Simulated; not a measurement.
Step 2 of the relaxation of Pt vacancy + F interstitial in fcc Pt, charge 0: positions (Å) and forces (eV/Å). The numbers are results of PBE, PAW (plane waves to 420 eV), not measurements. 6×6×6 shifted k-points, no spin polarisation. The relaxation began from host sites. No random moves were made, so the site's symmetry is held. Other starts of this defect can end lower.

```
32
Lattice="7.9400 0.0000 0.0000 0.0000 7.9400 0.0000 0.0000 0.0000 7.9400" Properties=species:S:1:pos:R:3:forces:R:3 pbc="T T T"
Pt    -0.0105     1.9673     1.9673    0.0166   -0.0499   -0.0499
Pt     1.9839     0.0000     2.0796    0.6298    0.0000    0.6152
Pt     1.9839     2.0796     0.0000    0.6298    0.6152    0.0000
Pt    -0.0236     0.0000     3.9700   -0.2216    0.0000    0.0000
Pt    -0.0105     1.9673     5.9727    0.0166   -0.0499    0.0499
Pt     1.9839     0.0000     5.8604    0.6298    0.0000   -0.6152
Pt     1.9752     2.0007     3.9700   -0.0736    0.3043    0.0000
Pt    -0.0236     3.9700     0.0000   -0.2216    0.0000    0.0000
Pt    -0.0105     5.9727     1.9673    0.0166    0.0499   -0.0499
Pt     1.9752     3.9700     2.0007   -0.0736    0.0000    0.3043
Pt     1.9839     5.8604     0.0000    0.6298   -0.6152    0.0000
Pt    -0.0015     3.9700     3.9700   -0.0866    0.0000    0.0000
Pt    -0.0105     5.9727     5.9727    0.0166    0.0499    0.0499
Pt     1.9752     3.9700     5.9393   -0.0736    0.0000   -0.3043
Pt     1.9752     5.9393     3.9700   -0.0736   -0.3043    0.0000
Pt     4.0834     0.0000     0.0000   -0.3408    0.0000    0.0000
Pt     3.9825     1.9812     1.9812    0.0150   -0.1140   -0.1140
Pt     5.9977     0.0000     1.9552    0.1915    0.0000    0.1012
Pt     5.9977     1.9552     0.0000    0.1915    0.1012    0.0000
Pt     3.9479     0.0000     3.9700    0.1817    0.0000    0.0000
Pt     3.9825     1.9812     5.9588    0.0150   -0.1140    0.1140
Pt     5.9977     0.0000     5.9848    0.1915    0.0000   -0.1012
Pt     5.9640     1.9767     3.9700   -0.0410   -0.0052    0.0000
Pt     3.9479     3.9700     0.0000    0.1817    0.0000    0.0000
Pt     3.9825     5.9588     1.9812    0.0150    0.1140   -0.1140
Pt     5.9640     3.9700     1.9767   -0.0410    0.0000   -0.0052
Pt     5.9977     5.9848     0.0000    0.1915   -0.1012    0.0000
Pt     3.9776     3.9700     3.9700    0.1581    0.0000    0.0000
Pt     3.9825     5.9588     5.9588    0.0150    0.1140    0.1140
Pt     5.9640     3.9700     5.9633   -0.0410    0.0000    0.0052
Pt     5.9640     5.9633     3.9700   -0.0410    0.0052    0.0000
F      1.2896     0.0000     0.0000   -2.6088    0.0000    0.0000
```

The cell's energy here lies 1.27 eV above the relaxed end, reached after 9 steps.
